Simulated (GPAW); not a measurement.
Worked example: self-consistent single point of AgGaS2 (I-42d, 8 atoms in the cell) in GPAW.

Level of theory: LDA (Perdew-Wang 92), GPAW PAW datasets LDA (gpaw-data 1.0.1) (plane waves; GPAW).

```xyz
8
Lattice="-2.9436 2.9436 5.2638 2.9436 -2.9436 5.2638 2.9436 2.9436 -5.2638" Properties=species:S:1:pos:R:3 pbc="T T T"
Ga     0.0000     0.0000     5.2638
Ga     2.9436     0.0000     2.6319
Ag     0.0000     0.0000     0.0000
Ag     0.0000     2.9436     2.6319
S      1.2363     1.4718     6.5798
S      1.4718    -1.2363     3.9479
S      1.7073     1.4718     1.3160
S      1.4718     4.1800    -1.3160
```

Reference input (self-consistent single point, DFT PBE, plane waves, GPAW PAW datasets PBE (gpaw-data 1.0.1)): mode = pw; ecut = 600 eV; xc = PBE; kpts = 4 4 4; mesh shift (steps) = 0 0 0; occupations.name = fermi-dirac; occupations.width = 0.02 eV; nbands = -6; convergence.forces = 0.001 eV/Å; convergence.bands = -4; symmetry.symmorphic = false; symmetry.tolerance = 0.0005. This run's input differs from it in these lines:

```diff
@@ -19,3 +19,3 @@
 calc = GPAW(mode=PW(600),
-            xc='PBE',
+            xc='LDA',
             kpts={'size': (4, 4, 4), 'gamma': True},
```

Its files differ too (potentials: GPAW PAW datasets LDA (gpaw-data 1.0.1)).

The program printed (abridged):

```
     iter     time        total  log10-change:
                         energy   eigst   dens  force
iter:   1 --:--:--   -38.310058   +0.01
iter:   2 --:--:--   -38.164685   -1.07  -1.21
iter:   3 --:--:--   -37.337751   -1.22  -1.24
iter:   4 --:--:--   -37.368237   -1.86  -1.52
iter:   5 --:--:--   -37.698494   -1.29  -1.62
iter:   6 --:--:--   -37.311625   -2.00  -1.92
iter:   7 --:--:--   -37.269015   -2.34  -2.39
iter:   8 --:--:--   -37.268352   -3.23  -2.61
iter:   9 --:--:--   -37.268343c  -4.40  -2.98
iter:  10 --:--:--   -37.268580c  -4.31  -3.03
iter:  11 --:--:--   -37.268163c  -4.49  -3.33
iter:  12 --:--:--   -37.268175c  -5.39  -3.55
iter:  13 --:--:--   -37.268143c  -5.56  -3.59
iter:  14 --:--:--   -37.268143c  -6.53  -3.83
iter:  15 --:--:--   -37.268144c  -6.00  -3.93
iter:  16 --:--:--   -37.268159c  -6.19  -4.00
iter:  17 --:--:--   -37.268145c  -6.51  -4.01c
iter:  18 --:--:--   -37.268143c  -7.04  -4.09c
iter:  19 --:--:--   -37.268143c  -8.11c -4.17c
iter:  20 --:--:--   -37.268140c  -7.10  -4.21c
iter:  21 --:--:--   -37.268142c  -7.21  -4.52c
iter:  22 --:--:--   -37.268141c  -7.99c -4.56c -1.85
iter:  23 --:--:--   -37.268140c  -7.01  -4.64c
iter:  24 --:--:--   -37.268140c  -8.63c -4.75c -3.19c
Converged after 24 iterations.

Dipole moment: (-2.134121, 2.134121, -0.000000) |e|*Ang

Energy contributions relative to reference atoms: (reference = -437843.512486)

Kinetic:        +33.493970
Potential:      -34.853558
External:        +0.000000
XC:             -36.416049
Entropy (-ST):   -0.000000
Local:           +0.507497
SIC:             +0.000000
--------------------------
Free energy:    -37.268140
Extrapolated:   -37.268140

Showing only first 2 kpts
 Kpt  Band  Eigenvalues  Occupancy
  0    30      3.11739    2.00000
  0    31      3.41042    2.00000
  0    32      4.08179    0.00000
  0    33      6.15406    0.00000

  1    30      2.96446    2.00000
  1    31      2.97165    2.00000
  1    32      5.51232    0.00000
  1    33      6.52400    0.00000

Fermi level: 3.74587

Gap: 0.671 eV
Transition (v -> c):
   [... lines left out ...]
  2 Ag    0.00000    0.00000    0.00000
  3 Ag    0.00000    0.00000    0.00000
  4 S     0.32911    0.00000    0.00000
  5 S     0.00000   -0.32911    0.00000
  6 S    -0.32911   -0.00000    0.00000
  7 S    -0.00000    0.32911   -0.00000

Stress tensor:
     0.042556     0.000000    -0.000000
     0.000000     0.042556    -0.000000
    -0.000000    -0.000000     0.033358
Stress (GPa, Voigt): [ 6.8183  6.8183  5.3445 -0.     -0.      0.    ]
```

The run converged in 24 iterations. GPAW prints stress with tension positive. Against the reference run the pressure goes from -0.94 to -6.33 GPa, the largest force goes from 0.213 to 0.329 eV/Å and the gap on the mesh goes from 0.887 to 0.671 eV.

The starting cell has typed, rounded lattice constants, without a prior relaxation at this level. Its lattice was rescaled by a random factor within 2.5 % of one. With a pressure of about -6 GPa the cell is away from its equilibrium volume at this level.

Cost on one core of a shared machine: roughly 1 min.
